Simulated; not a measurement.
A structure of (CdS)5/(CdSe)1 wurtzite (10-10) superlattice on CdSe off equilibrium:

```
CELL_PARAMETERS angstrom
      4.38321     0.00000     0.00000
      0.00000     7.15444     0.00000
      0.00000     0.00000    21.42487
ATOMIC_POSITIONS crystal
  Cd 0.00000 0.00000 0.00000
  S  0.00000 0.37600 0.00000
  Cd 0.50000 0.50000 0.05486
  S  0.50000 0.87600 0.05486
  Cd 0.50000 0.00000 0.16457
  S  0.50000 0.37600 0.16457
  Cd 0.00000 0.50000 0.21943
  S  0.00000 0.87600 0.21943
  Cd 0.00000 0.00000 0.32914
  S  0.00000 0.37600 0.32914
  Cd 0.50000 0.50000 0.38400
  S  0.50000 0.87600 0.38400
  Cd 0.50000 0.00000 0.49371
  S  0.50000 0.37600 0.49371
  Cd 0.00000 0.50000 0.54856
  S  0.00000 0.87600 0.54856
  Cd 0.00000 0.00000 0.65828
  S  0.00000 0.37600 0.65828
  Cd 0.50000 0.50000 0.71313
  S  0.50000 0.87600 0.71313
  Cd 0.50000 0.00000 0.82704
  Se 0.50000 0.37600 0.82704
  Cd 0.00000 0.50000 0.88609
  Se 0.00000 0.87600 0.88609
```

Level of theory: PBE (plane waves to 420 eV, PAW). No spin–orbit coupling. Its k-point mesh 6×4×1, Fermi–Dirac width 0.01 eV.

Question: What forces act on the atoms (eV/Å, in the order given), and what is the pressure?

Answer: 
```
atom     Fx      Fy      Fz
----  -----  ------  ------
Cd1   0.000   0.281   0.488
S2    0.000  -0.057   0.016
Cd3   0.000   0.127  -0.318
S4    0.000  -0.157  -0.390
Cd5   0.000   0.160   0.301
S6    0.000  -0.151   0.379
Cd7   0.000   0.147  -0.294
S8    0.000  -0.151  -0.377
Cd9   0.000   0.152   0.293
S10   0.000  -0.151   0.374
Cd11  0.000   0.152  -0.293
S12   0.000  -0.151  -0.374
Cd13  0.000   0.147   0.294
S14   0.000  -0.151   0.377
Cd15  0.000   0.160  -0.301
S16   0.000  -0.151  -0.379
Cd17  0.000   0.127   0.318
S18   0.000  -0.157   0.390
Cd19  0.000   0.281  -0.488
S20   0.000  -0.057  -0.016
Cd21  0.000  -0.096  -0.221
Se22  0.000  -0.104   0.341
Cd23  0.000  -0.096   0.221
Se24  0.000  -0.104  -0.341
```

Pressure: -2.04 GPa.
